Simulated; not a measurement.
# C axis length of ZnSnP₂ (I-42d, No. 122, 8 atoms in the cell; start mp-4175) at several levels of theory

No measured value is used here.

```
level (code)         value (Å)
-------------------  ---------
LDA            11.184
PBE            11.434
PBEsol         11.283
PBE-D3(BJ)     11.297
PBE-D4         11.299
```

LDA, PBE, PBEsol, PBE-D3(BJ), PBE-D4: the relaxation could not lower the start's symmetry, so the cell can be a saddle point above a distorted one. The program's density-functional and Hartree–Fock values are scalar-relativistic unless marked +SOC, with PAW data made under PBE.

A start named mp-… is a Materials Project structure, which need not be a measured phase.

The program is a code for electronic structure.
